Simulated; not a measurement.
Nearest-neighbour hop of K vacancy in KBr (Fm-3m), charge state -1

Consider K vacancy in KBr (Fm-3m), charge state -1. Level of theory: PBE, PAW (plane waves to 420 eV).

64-site cell at the relaxed PBE lattice, the Γ point alone, smearing 0.01 eV, spin-restricted, no finite-size correction. Static, classical nuclei. The charge state is imposed; whether it is stable for some Fermi level was not computed. Forms of the defect that were not tried may lie lower.

Barriers: single points on a 2×2×2 k-point mesh shifted by half a step at the bands' geometries.

```json
[
 {"Route": "a nearby K atom hops onto the vacant site", "Start site over the lowest site run (eV)": "0.00", "Hop (Å)": "4.53", "Forward barrier (eV)": "0.61", "Backward barrier (eV)": "0.61", "Neighbours at the start": "2 Br at 3.29, Br at 3.36, Br at 3.38, Br at 3.41, Br at 3.42 Å", "Neighbours at the saddle": "2 Br at 3.00 Å", "Saddle order": "not checked, on a symmetry element", "Forward, on the band's own sampling (eV)": "0.60"}
]
```

Paths come from nudged elastic bands with a climbing image.  A band can be held on a symmetry element, so unchecked saddle points there may be too high.
